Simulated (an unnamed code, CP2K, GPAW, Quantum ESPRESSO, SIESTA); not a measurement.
# PbO (P4/nmm, 4 atoms in the cell) computed with different codes at matched settings

Self-consistent single point.

```
PbO
1.0
    3.98000     0.00000     0.00000
    0.00000     3.98000     0.00000
    0.00000     0.00000     5.02000
Pb O
2 2
Cartesian
  1.99000   0.00000   3.84030
  0.00000   1.99000   1.17970
  1.99000   1.99000   0.00000
  0.00000   0.00000   0.00000
```

Shared settings, as the unnamed code writes them: kpoints.mp_grid.grid = 6 6 5; scf.occupations.method = fermi_dirac; scf.occupations.width = 0.05 eV. Potentials and cutoffs stand in the table.

| code | model | pressure (GPa) | largest force (eV/Å) | gap on the mesh (eV) | cutoff |
|---|---|---|---|---|---|
| Quantum ESPRESSO | LDA (PZ), GBRV 1.5 ultrasoft (LDA) pseudopotentials | -2.23 | 0.205 | 1.241 | 40 Ry |
| unnamed code | LDA (PW92), default PAW files made with PBE | -2.45 | 0.186 | 1.231 | default |
| GPAW | LDA (Perdew-Wang 92), GPAW PAW datasets LDA (gpaw-data 1.0.1) | – | 0.238 | 1.209 | 950 eV |
| CP2K | LDA (Pade form), GPW, DZVP-MOLOPT-SR-GTH basis, GTH-PADE potentials (GTH_POTENTIALS) | -3.57 | 0.509 | 1.130 | grid 450 Ry |
| SIESTA | LDA PW92, numerical atomic orbitals DZP, PseudoDojo LDA standard norm-conserving potentials (rewritten from UPF to PSML) | -1.12 | 0.064 | 1.180 | grid 300 Ry |

A dash marks a value that a program does not give, or that is left out as unsure.

Gaps are read on the mesh.

On the unnamed code's run: spin-orbit coupling is off.

The spread over the programs that give each value: pressure within 2.45 GPa; largest force within 0.445 eV/Å; gap on the mesh within 0.111 eV.

CP2K and SIESTA use small atom-centred bases, whose incompleteness enters pressures, forces and empty levels differently from a plane-wave cutoff. CP2K's lead potential also keeps the 5d electrons in the core (20 valence electrons in the cell), while the other programs treat them as valence (40), so its differences are not those of the basis alone. The unnamed code's pressure is given at a fixed set of plane waves, as the other plane-wave codes print theirs; with its correction for the finite basis it is -2.03 GPa (the shift of 0.42 GPa shows how far the cutoff is from converged). The pressure of GPAW is left out: its cutoff lies under the one at which its stress was checked. The same LDA comes in different parametrisations, which differ slightly. In the pressure, CP2K (by 1.23) and SIESTA (by 1.22) lie more than 1 GPa from the median of the plane-wave programs. In the force vectors, CP2K (by 0.304) and SIESTA (by 0.269) lie more than 0.08 eV/Å from the median of the plane-wave programs; SIESTA's forces on lead point the opposite way to those of the other programs, which the table's magnitudes hide.

The starting cell has typed, rounded lattice constants, without a prior relaxation at this level.

Keys are those of the unnamed code.
